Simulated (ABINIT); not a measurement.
Converging the plane-wave cutoff: Sc (P-3m1, 2 atoms in the cell)

```
CELL_PARAMETERS angstrom
      1.65996    -2.87514     0.00000
      1.65996     2.87514     0.00000
      0.00000     0.00000     5.28581
ATOMIC_POSITIONS crystal
  Sc 0.33333 0.66667 0.25946
  Sc 0.66667 0.33333 0.75000
```

Computed with PBE, PAW (JTH v2.0 PBE PAW) (plane waves; ABINIT 10.0.3).

Base settings: pseudos = [Sc.GGA_PBE-JTH.xml]; ecut = 30 Ha; pawecutdg = 60 Ha; pawxcdev = 0; ixc = 11; occopt = 3; tsmear = 0.00367493 Ha; ngkpt = 4 4 2; nshiftk = 1; shiftk = 0 0 0.

Moved along: pawecutdg.

The second cell is the first with its lattice scaled by 0.98.

The mesh stays at the base's, so the ladder's end is converged at best in this setting alone.

Only quantities that move along the ladder and can be compared are tabulated.

The count of work is k-points × plane waves × bands × iterations; it is no time. Core times come from one kind of shared machine, to one figure; runs under 30 s give none.

The starting cell has typed, rounded lattice constants, without a prior relaxation at this level. Its lattice was rescaled by up to half a per cent. One atom was moved a little off its site on purpose. Without a gap this mesh is coarse (it stands for a supercell whose shortest vector is 11 Å).

| ecut | free energy less the last step's (meV/atom) | energy of the compressed cell less the first (meV/atom) | pressure (GPa) | count of work / last | core time / last (rough) |
|---|---|---|---|---|---|
| 10 Ha | 84.12 | 8.46 | -3.10 | 0.041 | – |
| 12 Ha | 24.78 | 8.70 | -1.29 | 0.058 | – |
| 14 Ha | 17.83 | 8.77 | -0.81 | 0.080 | – |
| 15 Ha | 16.86 | 8.65 | -0.87 | 0.095 | – |
| 16 Ha | 15.08 | 8.38 | -0.94 | 0.097 | – |
| 18 Ha | 10.12 | 8.74 | -0.92 | 0.13 | – |
| 21 Ha | 7.54 | 8.71 | -0.78 | 0.15 | – |
| 24 Ha | 6.36 | 8.72 | -0.84 | 0.21 | 0.3 |
| 27 Ha | 4.15 | 8.77 | -0.83 | 0.25 | 0.4 |
| 30 Ha | 3.30 | 8.74 | -0.78 | 0.31 | 0.4 |
| 33 Ha | 3.06 | 8.74 | -0.79 | 0.36 | 0.5 |
| 36 Ha | 2.30 | 8.74 | -0.81 | 0.40 | 0.5 |
| 40 Ha | 1.33 | 8.75 | -0.79 | 0.47 | 0.6 |
| 45 Ha | 1.14 | 8.74 | -0.77 | 0.53 | 0.6 |
| 52 Ha | 0.54 | 8.75 | -0.78 | 0.70 | 0.9 |
| 60 Ha | 0.33 | 8.74 | -0.77 | 0.87 | 1 |
| 72 Ha | 0.00 | 8.74 | -0.77 | 1.0 | 1 |

Coarsest ecut that holds the pressure within 0.2 GPa of the last step, with all finer ones: 14 Ha, at 0.080 of the last step's count of work; the step before is off by 0.52 GPa.

Coarsest ecut that holds the free energy within 5 meV/atom of the last step, with all finer ones: 27 Ha, at 0.25 of the last step's count of work and about 0.4 of the last step's time; the step before is off by 6.4 meV/atom.

Coarsest ecut that holds the energy of the compressed cell less the first within 0.2 meV/atom of the last step, with all finer ones: 18 Ha, at 0.13 of the last step's count of work; the step before is off by 0.36 meV/atom.

The energy difference between the two cells stays within 1 meV/atom of the last step's from 10 Ha on, the total only from 52 Ha on: much of the error is common to both cells and cancels.

Two neighbours can agree and both be off: 14 Ha and 15 Ha differ by 0.96 meV/atom in the free energy, yet lie about 17 meV/atom from the last step.

At the lowest cutoff the pressure lies 2.3 GPa under the last step's, the usual sign of Pulay stress in an incomplete plane-wave basis.
